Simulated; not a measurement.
Start of a relaxation of cubic perovskite KTaO3, (001) cell, strained to CaTiO3 (untilted and non-polar, as the cell's symmetry holds it, where a distortion can lie lower; held in plane at the lattice of CaTiO3):

```
CELL_PARAMETERS angstrom
      3.88221     0.00000     0.00000
      0.00000     3.88221     0.00000
      0.00000     0.00000     4.11974
ATOMIC_POSITIONS crystal
  K  0.00000 0.00000 0.00000
  O  0.50000 0.50000 0.00000
  Ta 0.50000 0.50000 0.50000
  O  0.50000 0.00000 0.50000
  O  0.00000 0.50000 0.50000
```

Level of theory: PBE (plane waves to 420 eV, PAW). No spin–orbit coupling; the runs are not spin-polarised. Its k-point mesh 8×8×8, Fermi–Dirac width 0.01 eV.

Held fixed: cell quantities a, b, angles; free forces relaxed under 0.01 eV/Å.

### Question
What does it relax into, and how much energy is released?

### Answer
The energy falls by 0.007 eV, and the end has space group P4/mmm, which the start had and the run cannot lower.

```
CELL_PARAMETERS angstrom
      3.88221     0.00000     0.00000
      0.00000     3.88221     0.00000
      0.00000     0.00000     4.08082
ATOMIC_POSITIONS crystal
  K  0.00000 0.00000 0.00000
  O  0.50000 0.50000 0.00000
  Ta 0.50000 0.50000 0.50000
  O  0.50000 0.00000 0.50000
  O  0.00000 0.50000 0.50000
```
